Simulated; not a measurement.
Formation energy of the bound charge states of C interstitial in hexagonal diamond (lonsdaleite, metastable C, P6_3/mmc) (start: void with 6C nearest, no. 2; 128-site cell, 2×2×2 Γ-centred sampling) against the Fermi level, host crystal and elements as references (Δμ(C) = 0.16 eV; only phases computed here count, gases as isolated molecules at 0 K). Calculation: PBE, PAW (plane waves to 420 eV).

Details: 128-site cell; 2×2×2 Γ-centred k-points; host gap 3.35 eV; charged states image-corrected; energies good to tenths of an eV; flagged in the runs: a host whose relaxation on this sampling wasn't shown to rest.

Left out: charge +2 (carrier in host band states); charge −2 (level within 0.1 eV of a band edge or past it).

```csv
E_F − E_VBM (eV),q = +1,q = 0,q = −1
0.00,10.82,12.05,14.06
0.42,11.24,12.05,13.64
0.84,11.66,12.05,13.23
1.26,12.08,12.05,12.81
1.68,12.50,12.05,12.39
2.10,12.92,12.05,11.97
2.52,13.34,12.05,11.55
2.94,13.76,12.05,11.13
3.35,14.17,12.05,10.71
```

Crossings of the lowest lines: (+1/0) at 1.23 eV; (0/−1) at 2.01 eV.

The geometry changes with charge: the added atom has four close neighbours (1.42 to 1.51 Å) in the neutral state, but three (1.29 to 1.41 Å) at +1 and −1. All relaxations began from the same void, so a lower neutral geometry isn't ruled out; it would move the two crossings apart.
